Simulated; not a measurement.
**cubic LaAlO3 (0 0 1) on diamond (0 0 1) (film strained to the substrate, started from cuts of the bulks and a machine-learned relaxation; metallic when run without spin polarisation, with no gap by band count)**

A periodic stack without vacuum, cubic LaAlO3 (0 0 1) on diamond (0 0 1) (film strained to the substrate, started from cuts of the bulks and a machine-learned relaxation; metallic when run without spin polarisation, with no gap by band count): substrate slab C80, film La6Al6O18, surface cells [[-3, -1], [-1, -2]] and [[-1, 1], [-1, -1]], film strained by +4.7 and +4.7 %, outermost planes C/C and AlO/LaO as cut, which need not be the usual terminations and can put a slab off its formula.

The start was prepared with a machine-learned potential, and the result is one local minimum, relaxed without spin polarisation, with the in-plane cell held and forces under 0.04 eV/Å; the film can end far from its bulk form.

Level of theory: PBE (plane waves to 420 eV, PAW). Scalar-relativistic, without spin–orbit coupling; PBE gaps are too small against experiment. Its k-point mesh 4×4×1, Fermi–Dirac width 0.05 eV.

interface area: 31.9 Å²
period: 26.91 Å
gaps between the outermost planes at the two interfaces: 1.26 and 1.37 Å
C–La contacts across the interfaces within 1.22 times the sum of covalent radii: 9, mean 3.01 Å
C–O contacts across the interfaces within 1.22 times the sum of covalent radii: 3, mean 1.40 Å
Al–C contacts across the interfaces within 1.22 times the sum of covalent radii: 2, mean 2.07 Å
two interfaces: unlike, so that offsets are their mean
spin-polarised check at this geometry: keeps a moment of 2.0 μB per cell, energy -0.21 eV, with a gap of 0.04 eV by band count on the mesh, so that the metallic state is not the lowest
slope of the mean potential energy in the substrate: -2.2 MV/cm × e

```
CELL_PARAMETERS angstrom
      5.64713     0.00009    -0.00179
     -0.00007     5.64665     0.07285
     -0.95004     0.34250    26.91775
ATOMIC_POSITIONS crystal
  C  0.78555 0.64218 0.07441
  C  0.38348 0.85569 0.07326
  C  0.60457 0.26921 0.07485
  C  0.18925 0.45975 0.07508
  C  0.99962 0.06487 0.07340
  C  0.53852 0.67076 0.05081
  C  0.19212 0.96971 0.04319
  C  0.42548 0.44180 0.05020
  C  0.95149 0.48532 0.04223
  C  0.82374 0.22979 0.04246
  C  0.90969 0.34892 0.14299
  C  0.50169 0.55065 0.14276
  C  0.70419 0.95023 0.13994
  C  0.30907 0.14953 0.14118
  C  0.09777 0.75358 0.14179
  C  0.70377 0.45040 0.11217
  C  0.28356 0.65798 0.11002
  C  0.50343 0.05680 0.10596
  C  0.10848 0.25340 0.10919
  C  0.89404 0.85350 0.10582
  C  0.81500 0.64297 0.20818
  C  0.41531 0.84294 0.20794
  C  0.61661 0.24140 0.20809
  C  0.21618 0.44254 0.20840
  C  0.01620 0.04214 0.20813
  C  0.60878 0.74789 0.17464
  C  0.20955 0.94742 0.17469
  C  0.41079 0.34564 0.17528
  C  0.01003 0.54714 0.17556
  C  0.81191 0.14429 0.17478
  C  0.92706 0.33433 0.27452
  C  0.52747 0.53407 0.27452
  C  0.72690 0.93417 0.27447
  C  0.32697 0.13432 0.27448
  C  0.12732 0.73409 0.27451
  C  0.72146 0.43822 0.24131
  C  0.32220 0.63831 0.24136
  C  0.52119 0.03825 0.24125
  C  0.12096 0.23850 0.24139
  C  0.92169 0.83817 0.24134
  C  0.83882 0.62584 0.34087
  C  0.43818 0.82604 0.34088
  C  0.63831 0.22588 0.34089
  C  0.23905 0.42602 0.34082
  C  0.03772 0.02614 0.34077
  C  0.63295 0.72996 0.30771
  C  0.23264 0.93023 0.30767
  C  0.43288 0.33011 0.30767
  C  0.03304 0.52998 0.30770
  C  0.83236 0.13019 0.30764
  C  0.95009 0.31826 0.40681
  C  0.54834 0.51921 0.40739
  C  0.75146 0.91594 0.40732
  C  0.34905 0.11691 0.40683
  C  0.14936 0.71829 0.40758
  C  0.74358 0.42246 0.37407
  C  0.34368 0.62251 0.37419
  C  0.54452 0.02103 0.37407
  C  0.14409 0.22211 0.37376
  C  0.94438 0.82142 0.37408
  C  0.85617 0.60819 0.47624
  C  0.46608 0.81196 0.47580
  C  0.66233 0.20749 0.46939
  C  0.24806 0.40969 0.47271
  C  0.07050 0.00801 0.47359
  C  0.65571 0.71369 0.44197
  C  0.25891 0.91204 0.44098
  C  0.45180 0.31398 0.43921
  C  0.05021 0.51677 0.44085
  C  0.85998 0.11261 0.43927
  C  0.93845 0.24153 0.53907
  C  0.52441 0.41517 0.53143
  C  0.80338 0.97151 0.53937
  C  0.40828 0.17152 0.53595
  C  0.17384 0.70058 0.53926
  C  0.75774 0.39107 0.50684
  C  0.36401 0.60311 0.50926
  C  0.57670 0.02088 0.50568
  C  0.16352 0.20595 0.50767
  C  0.97226 0.81381 0.50965
  La 0.46416 0.47681 0.68204
  La 0.96235 0.95156 0.67835
  Al 0.48787 0.05755 0.60919
  Al 0.98303 0.38910 0.60714
  O  0.21716 0.19435 0.63108
  O  0.73480 0.87385 0.58605
  O  0.70523 0.27849 0.62976
  O  0.16510 0.65218 0.58729
  O  0.50675 0.89579 0.67487
  O  0.00312 0.53654 0.67768
  La 0.51602 0.45903 0.81715
  La 0.00513 0.94599 0.81644
  Al 0.48959 0.96422 0.74735
  Al 0.99566 0.45072 0.74567
  O  0.24286 0.20185 0.73956
  O  0.74874 0.70894 0.75689
  O  0.73870 0.20944 0.74134
  O  0.25374 0.71213 0.75616
  O  0.49925 0.00919 0.81927
  O  0.02067 0.38806 0.81317
  La 0.54326 0.47111 0.95399
  La 0.97992 0.96784 0.96259
  Al 0.49405 0.96518 0.88758
  Al 0.02272 0.44335 0.87823
  O  0.25055 0.20455 0.89792
  O  0.79715 0.68791 0.87673
  O  0.76379 0.22733 0.89274
  O  0.27285 0.68119 0.87938
  O  0.55367 0.88111 0.95116
  O  0.97515 0.56569 0.99142
```
